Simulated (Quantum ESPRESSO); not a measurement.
Checking a run of Quantum ESPRESSO on PtPb (P6_3/mmc, 4 atoms in the cell). The aim is a self-consistent single point with DFT, LDA (PZ), plane waves, GBRV 1.5 ultrasoft (LDA) pseudopotentials.

Cell that was meant: a = 3.8735 Å, b = 3.8736 Å, c = 7.2291 Å, α = 90.00°, β = 90.00°, γ = 120.00°.

Part of the input:

```fortran
    ibrav = 0
    nat = 4
    ntyp = 2
    ecutwfc = 20
    ecutrho = 160
    occupations = 'smearing'
    smearing = 'mp'
    degauss = 0.0073499
```

Output, abridged:

```
     Message from routine setup:
     using ibrav=0 with symmetry is DISCOURAGED, use correct ibrav instead
     G-vector sticks info
   [... lines left out ...]
        k(    2) = (   0.0000000   0.0000000   0.1071653), wk =   0.0066116
        k(    3) = (   0.0000000   0.0000000   0.2143307), wk =   0.0066116
   [... 45 lines left out ...]

     Dense  grid:    21661 G-vectors     FFT dimensions: (  30,  30,  60)

     Smooth grid:     7719 G-vectors     FFT dimensions: (  24,  24,  40)

     Initial potential from superposition of free atoms

     starting charge      58.9964, renormalised to      60.0000

     negative rho (up, down):  4.054E-01 0.000E+00
     Self-consistent Calculation

     iteration #  1     ecut=    20.00 Ry     beta= 0.40

     negative rho (up, down):  3.900E-01 0.000E+00

     total energy              =    -747.87545965 Ry
     estimated scf accuracy    <       2.55048614 Ry

     iteration #  2     ecut=    20.00 Ry     beta= 0.40

     negative rho (up, down):  3.966E-01 0.000E+00

     total energy              =    -748.57667097 Ry
     estimated scf accuracy    <       0.85433343 Ry

     iteration #  3     ecut=    20.00 Ry     beta= 0.40

     negative rho (up, down):  3.994E-01 0.000E+00

     total energy              =    -748.68810766 Ry
     estimated scf accuracy    <       0.02030743 Ry

   [... 11 blocks of this kind left out ...]

     iteration # 15     ecut=    20.00 Ry     beta= 0.40

     negative rho (up, down):  4.027E-01 0.000E+00

     total energy              =    -748.69335328 Ry
     estimated scf accuracy    <          4.3E-10 Ry

     iteration # 16     ecut=    20.00 Ry     beta= 0.40

     negative rho (up, down):  4.027E-01 0.000E+00
     End of self-consistent calculation

     the Fermi energy is    13.3420 ev

!    total energy              =    -748.69335328 Ry
     estimated scf accuracy    <          4.1E-12 Ry
     smearing contrib. (-TS)   =      -0.00005843 Ry
     internal energy E=F+TS    =    -748.69329485 Ry

     convergence has been achieved in  16 iterations

     negative rho (up, down):  4.027E-01 0.000E+00

     Forces acting on atoms (cartesian axes, Ry/au):

     atom    1 type  1   force =     0.00000000    0.00000000   -0.00000000
   [... zero for the other atoms too ...]

     Total force =     0.000000     Total SCF correction =     0.000000

     negative rho (up, down):  4.027E-01 0.000E+00
          total   stress  (Ry/bohr**3)                   (kbar)     P=    -1237.38
  -0.00842239   0.00000000   0.00000000        -1238.98        0.00        0.00
   0.00000000  -0.00842239   0.00000000            0.00    -1238.98        0.00
   0.00000000   0.00000000  -0.00838980            0.00        0.00    -1234.18

   JOB DONE.
```

Q: Can these results be used? Check the input.

A: The run is not sound. The fault is an energy in the wrong unit. A bare number is read in the key's own unit, and eV, Ry (13.6 eV) and Ha (27.2 eV) lie far apart, so the setting ends up far from the one that was meant. To fix it, convert the value to the unit that the key expects. The run converged in 16 iterations without an error; against the sound input the free energy goes up by 3.17 eV/atom and the pressure goes from -8.05 to -123.7 GPa.

An input that runs soundly differs in these lines (not the only fix; some lines may just follow from the change or write a value another way):
```diff
-    ecutwfc = 20
-    ecutrho = 160
+    ecutwfc = 40
+    ecutrho = 320
```

With that input, the run converged in 12 iterations: free energy E − TS -10199.1610 eV; Fermi level (on the code's own zero) 13.32 eV; pressure -8.05 GPa (DFT, LDA (PZ), plane waves, GBRV 1.5 ultrasoft (LDA) pseudopotentials).

On the sound input: the starting cell comes from a database of computed structures (which also holds hypothetical and non-ambient phases and stackings), without a prior relaxation at this level. Spin polarisation is off. With a pressure of about -8 GPa the cell is away from its equilibrium volume at this level.
